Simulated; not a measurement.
Surface: beta-cristobalite SiO2(100) with geminal silanols, 2x2 cell, lowest Si atoms H-capped and held; cell 10.3 x 10.3 Å; in-plane lattice constant set by hand; about 5 Å thick over the host's atoms, 20 atoms held. All values below come from PBE-D3(BJ) (plane waves to 420 eV, PAW). Sampling: 1x1x1 k points. The slab states were run without spin polarisation. No Hubbard U. Slab thickness, cell and mesh are as stated and are not converged limits. All energies are electronic energies at 0 K, without vibrations. Each state was relaxed from one prepared geometry.

End state of this step: the surface fragment of TiCl4 exchanges a second ligand with a neighbouring O-H group. Atoms near the product:

```csv
atom,x (Å),y (Å),z (Å)
O(36),1.414,0.003,6.712
H(37),1.253,0.058,7.677
H(41),1.894,1.875,9.498
O(44),3.994,0.756,6.744
H(45),3.065,0.440,6.602
Ti(a0),2.804,5.525,7.780
Cl(a2),2.281,7.398,8.813
Cl(a3),3.072,3.859,9.245
Cl(a4),1.308,0.757,9.831
```

**Question.** What energy does it take to move HCl into the gas, one a cell, with the surface relaxed behind it, and what are its closest contacts before it leaves?

**Answer.** 0.25 eV. Its closest contacts to the rest of the cell: Cl(a4)...H(37) 2.27 Å, H(41)...Cl(a3) 2.32 Å, H(41)...H(37) 2.65 Å.

The cristobalite slab is an idealised model of a hydroxylated silica surface, not a relaxed bulk phase.
